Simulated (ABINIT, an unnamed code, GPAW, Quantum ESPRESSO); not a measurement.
# Code comparison for LuZn₂ (Imma, 6 atoms in the cell)

Self-consistent single point.

```
CELL_PARAMETERS angstrom
     -2.18156     3.39958     3.73316
      2.18156    -3.39958     3.73316
      2.18156     3.39958    -3.73316
ATOMIC_POSITIONS crystal
  Lu 0.77729 0.52729 0.25000
  Lu 0.22271 0.47271 0.75000
  Zn 0.20644 0.16602 0.04042
  Zn 0.79356 0.83398 0.95958
  Zn 0.62560 0.16602 0.45958
  Zn 0.37440 0.83398 0.54042
```

All programs got the same cell, k-point mesh and kind of occupations (in the unnamed code's words: kpoints.mp_grid.grid = 4 4 4; scf.occupations.method = fermi_dirac; scf.occupations.width = 0.01 Ry); potentials, basis and cutoffs are each program's usual ones.

| code | model | pressure (GPa) | largest force (eV/Å) | cutoff |
|---|---|---|---|---|
| GPAW | LDA (Perdew-Wang 92), GPAW PAW datasets LDA (gpaw-data 1.0.1) | -5.28 | 0.055 | 800 eV |
| ABINIT | LDA (PW92), PAW (JTH v2.0 LDA PAW) | -5.42 | 0.062 | 60 Ry |
| Quantum ESPRESSO | LDA (PZ), PSlibrary PAW (LDA) pseudopotentials | -6.85 | 0.049 | 50 Ry |
| unnamed code | LDA (PW92), PAW files made with PBE | -5.27 | 0.053 | default |

Size of the force on each atom (eV/Å): Sizes of forces hide their directions.

| code | Lu1 | Lu2 | Zn3 | Zn4 | Zn5 | Zn6 |
|---|---|---|---|---|---|---|
| GPAW | 0.042 | 0.042 | 0.055 | 0.055 | 0.055 | 0.055 |
| ABINIT | 0.051 | 0.051 | 0.062 | 0.062 | 0.062 | 0.062 |
| Quantum ESPRESSO | 0.015 | 0.015 | 0.049 | 0.049 | 0.049 | 0.049 |
| unnamed code | 0.036 | 0.036 | 0.053 | 0.053 | 0.053 | 0.053 |

The spread over the programs that give each value: pressure about 1.58 GPa; largest force about 0.013 eV/Å.

The starting cell comes from a database of computed structures (which also holds hypothetical and non-ambient phases and stackings), without a prior relaxation at this level. Its lattice was rescaled by a random factor within 2.5 % of one. On the unnamed code's run: Spin-orbit coupling is off. In the base run, with a pressure of about -5 GPa the cell is away from its equilibrium volume at this level. Without a gap this mesh is coarse (it stands for a supercell whose shortest vector is 17 Å).

Why do the programs differ, and what cannot be compared?

Differences of this kind can come from the potentials, where these differ, and from what each basis and cutoff leave unconverged. The valence holds different numbers of electrons (GPAW 98, ABINIT 98, Quantum ESPRESSO 70, the unnamed code 98). The zero of total energies and Fermi levels follows the potentials and each program's conventions, so they are not compared here. The unnamed code's pressure is given at a fixed set of plane waves, as the other plane-wave codes print theirs; with its correction for the finite basis it is -5.21 GPa. The smearing widths are practically the same in all programs. The same LDA comes in different parametrisations, which differ slightly. In the pressure, Quantum ESPRESSO (by 1.50) lies more than 1 GPa from the median of the plane-wave programs.

The shared mesh is coarse (it stands for a supercell whose shortest vector is 17 Å), so the values are not converged in it.

Keys are those of the unnamed code.
